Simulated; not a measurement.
CaTiO3/KTaO3 cubic perovskite (001) superlattice Ca5K3Ta4Ti4O24 on KTaO3, with like interfaces (CaTiO3 held in this type, which need not be the stable form; untilted and non-polar, as the cell's symmetry holds it, where a distortion can lie lower)

A (001) superlattice of 4 unit cells of CaTiO3 and 4 of KTaO3 (both in the cubic perovskite type), in-plane lattice that of KTaO3; the first cation plane of KTaO3 is replaced by that of CaTiO3, so both interfaces are alike; the cell holds Ca5O24Ti4Ta4K3 (CaTiO3 held in this type, which need not be the stable form; untilted and non-polar, as the cell's symmetry holds it, where a distortion can lie lower).

Calculation: PBE (plane waves to 420 eV, PAW). Spin–orbit coupling is left out; the runs are not spin-polarised. Its k-point mesh 9×9×2, Fermi–Dirac width 0.05 eV.

period: 31.40 Å
in-plane lattice vector: 4.025 Å
strain of bulk CaTiO3 held on this lattice, in plane and along the normal: +3.67 %, then -1.89 %
PBE gap of the superlattice by band count: none; the cell is metallic, since Ca²⁺ in place of one K⁺ leaves one extra electron per cell (an odd count), which goes into the conduction bands
band offsets: not given, since the middle of a layer isn't like its bulk (the averaged potential bends, or planes rumple or pair)

```xyz
40
Lattice="4.0246 0.0000 0.0000 0.0000 4.0246 0.0000 0.0000 0.0000 31.4042" Properties=species:S:1:pos:R:3 pbc="T T T"
Ca     0.0000     0.0000     0.2526
O      2.0123     2.0123    -0.0611
Ti     2.0123     2.0123     1.9173
O      2.0123     0.0000     1.8312
O      0.0000     2.0123     1.8312
Ca     0.0000     0.0000     3.9835
O      2.0123     2.0123     3.7939
Ti     2.0123     2.0123     5.7345
O      2.0123     0.0000     5.7055
O      0.0000     2.0123     5.7055
Ca     0.0000     0.0000     7.6412
O      2.0123     2.0123     7.6412
Ti     2.0123     2.0123     9.5480
O      2.0123     0.0000     9.5769
O      0.0000     2.0123     9.5769
Ca     0.0000     0.0000    11.2990
O      2.0123     2.0123    11.4885
Ti     2.0123     2.0123    13.3652
O      2.0123     0.0000    13.4513
O      0.0000     2.0123    13.4513
Ca     0.0000     0.0000    15.0299
O      2.0123     2.0123    15.3436
Ta     2.0123     2.0123    17.3023
O      2.0123     0.0000    17.2314
O      0.0000     2.0123    17.2314
K      0.0000     0.0000    19.3231
O      2.0123     2.0123    19.3037
Ta     2.0123     2.0123    21.3357
O      2.0123     0.0000    21.3229
O      0.0000     2.0123    21.3229
K      0.0000     0.0000    23.3434
O      2.0123     2.0123    23.3434
Ta     2.0123     2.0123    25.3510
O      2.0123     0.0000    25.3638
O      0.0000     2.0123    25.3638
K      0.0000     0.0000    27.3636
O      2.0123     2.0123    27.3830
Ta     2.0123     2.0123    29.3844
O      2.0123     0.0000    29.4553
O      0.0000     2.0123    29.4553
```
